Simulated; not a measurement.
The starting structures come from a database of crystals and need not be the phases stable at ambient conditions.

 Where the default PAW files enter, the runs use the earlier of the program's two default sets.

Here is the system:

```yaml
crystal:
  lattice:
    - [3.86549, 0.00000, 0.00000]
    - [0.00000, 5.45561, 0.00000]
    - [0.00000, 0.00000, 3.86549]
  atoms:
    - { symbol: Al, position: [0.50000, 0.50000, 0.50000] }
    - { symbol: Ga, position: [0.00000, 0.00000, 0.00000] }
    - { symbol: P, position: [0.50000, 0.74961, 0.00000] }
    - { symbol: P, position: [0.00000, 0.25039, 0.50000] }
```

Space group of this cell: P-4m2. The cell is taken as given.

These are PBEsol (plane waves, PAW) values and carry that method's errors.

The current runs along the normal of the first two printed vectors; no spin-orbit coupling. Scaled by the factor s: the length along the current (ions clamped). Meshes 8×6×8 and 8×6 across the current in all rows.

```tsv
s	mean pressure (GPa)	slowest mid-gap decay constant κ (1/Å)
0.97	2.5	?
1.00	-0.3	0.120
1.03	-2.6	0.111
```

Task: Take the slope of the slowest mid-gap decay constant κ against ln s from the two given rows, extrapolate to s = 0.97, and say what the run there gives.

Result: Slope = (0.111 − 0.120) / ln 1.03 = -0.304 1/Å. The line gives 0.120 + (-0.304) × ln 0.97 = 0.129 1/Å. The run gives 0.122 1/Å, 0.007 1/Å under the line, 78 % of the predicted step.
